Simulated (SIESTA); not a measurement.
A self-consistent single point of HfSi2 (P1, 6 atoms in the cell) with SIESTA.

Computed with GGA PBE, numerical atomic orbitals DZP, PseudoDojo PBE standard norm-conserving potentials (rewritten from UPF to PSML) in SIESTA.

The change in words: atoms moved at random. Reference geometry:
```
HfSi2
1.0
    1.84418    -7.37912     0.00000
    1.84418     7.37912     0.00000
    0.00000     0.00000     3.69020
Hf Si
2 4
Direct
  0.89426   0.10574   0.25000
  0.10574   0.89426   0.75000
  0.25021   0.74979   0.25000
  0.74979   0.25021   0.75000
  0.44717   0.55283   0.75000
  0.55283   0.44717   0.25000
```

Reference input (self-consistent single point, DFT, GGA PBE, numerical atomic orbitals DZP, PseudoDojo PBE standard norm-conserving potentials (rewritten from UPF to PSML)): XC.functional = GGA; XC.authors = PBE; potentials = PseudoDojo PBE standard; PAO.BasisSize = DZP; PAO.EnergyShift = 0.01 Ry; MeshCutoff = 400 Ry; kgrid.MonkhorstPack = 7 7 7; OccupationFunction = MP; OccupationMPOrder = 0; ElectronicTemperature = 1578.21 K; MaxSCFIterations = 150; SCF.Mixer.Method = Pulay. This run's input differs from it in these lines:

```diff
@@ -18,8 +18,8 @@
 %block AtomicCoordinatesAndAtomicSpecies
-     1.844177000   -5.818582914    0.922551000  1
-     1.844177000    5.818582914    2.767653000  1
-     1.844177000    3.686460270    0.922551000  2
-     1.844177000   -3.686460270    2.767653000  2
-     1.844177000    0.779677714    2.767653000  2
-     1.844177000   -0.779677714    0.922551000  2
+     1.833036327   -5.873741828    0.887080759  1
+     1.893682087    5.852497345    2.837870202  1
+     1.798347357    3.749898556    0.936197374  2
+     1.842113366   -3.677760289    2.788565386  2
+     1.840114278    0.706838430    2.733323032  2
+     1.857768584   -0.757732214    0.887571556  2
 %endblock AtomicCoordinatesAndAtomicSpecies
```

The program printed (abridged):

```
        iscf     Eharris(eV)        E_KS(eV)     FreeEng(eV)     dDmax    Ef(eV) dHmax(eV)
   scf:    1    -3505.608458    -3528.173990    -3528.188417  1.808694 -3.555940  8.784407
   scf:    2    -3532.325636    -3531.034302    -3531.052936  0.138667 -3.645282  3.908693
   scf:    3    -3532.081123    -3531.663034    -3531.678005  0.065195 -3.677910  2.559833
   scf:    4    -3531.965268    -3531.889265    -3531.902222  0.050842 -3.775100  0.440831
   scf:    5    -3531.909102    -3531.901304    -3531.914548  0.009658 -3.786139  0.416913
   [... 3 lines left out ...]
   scf:    9    -3531.909688    -3531.909681    -3531.923250  0.000149 -3.821665  0.001488
   scf:   10    -3531.909680    -3531.909680    -3531.923251  0.000083 -3.821736  0.001035
   scf:   11    -3531.909677    -3531.909679    -3531.923252  0.000178 -3.821896  0.000327
   scf:   12    -3531.909678    -3531.909678    -3531.923252  0.000026 -3.821910  0.000159
SCF Convergence by DM+H criterion
max |DM_out - DM_in|         :     0.0000258735
max |H_out - H_in|      (eV) :     0.0001591145
SCF cycle converged after 12 iterations

Using DM_out to compute the final energy and forces

siesta: E_KS(eV) =            -3531.9097

siesta: E_KS - E_eggbox =     -3531.9097

siesta: Atomic forces (eV/Ang):
     1    0.081970    0.847605    0.047443
     2   -0.505422   -0.490804   -0.869783
     3    0.226901   -0.517122    0.075665
     4   -0.049894   -0.148847   -0.045544
     5    0.024680    1.030833   -0.011184
     6    0.221614   -0.721173    0.802944
   Tot   -0.000151    0.000491   -0.000459
   Max    1.030833
   Res    0.506013    sqrt( Sum f_i^2 / 3N )
   Max    1.030833    constrained

   [... lines left out ...]
siesta: FreeEng =     -3531.923252
siesta: Cell volume =        100.435556 Ang**3
siesta:         -16.25922458         35.85403717  kBar
   [... lines left out ...]
   4  4.201   1.218   0.136   0.867   0.400   0.398   0.125   0.260   0.263
   [... 5 lines left out ...]

mulliken: Qtot =       40.000

Mulliken Atomic Populations:
Atom #   charge [q] valence [e]  Species
     1     0.656512   11.343488  Hf
     2     0.772860   11.227140  Hf
     3    -0.194783    4.194783  Si
     4    -0.200605    4.200605  Si
     5    -0.519652    4.519652  Si
     6    -0.514332    4.514332  Si
 Total    -0.000000
```

The run converged in 12 iterations. Against the reference run the free energy goes up by 29.1 meV/atom, the pressure goes from -2.42 to -1.63 GPa and the largest force goes from 0.322 to 1.119 eV/Å.

The starting cell comes from a database of computed structures (which also holds hypothetical and non-ambient phases and stackings), without a prior relaxation at this level. Its lattice was rescaled by a random factor within 2.5 % of one. For this run, on top of that: atoms moved at random. Values carry the incompleteness of an atom-centred basis. Forces in this geometry exceed 1 eV/Å.

Cost on one core of a shared machine: roughly 7 min.
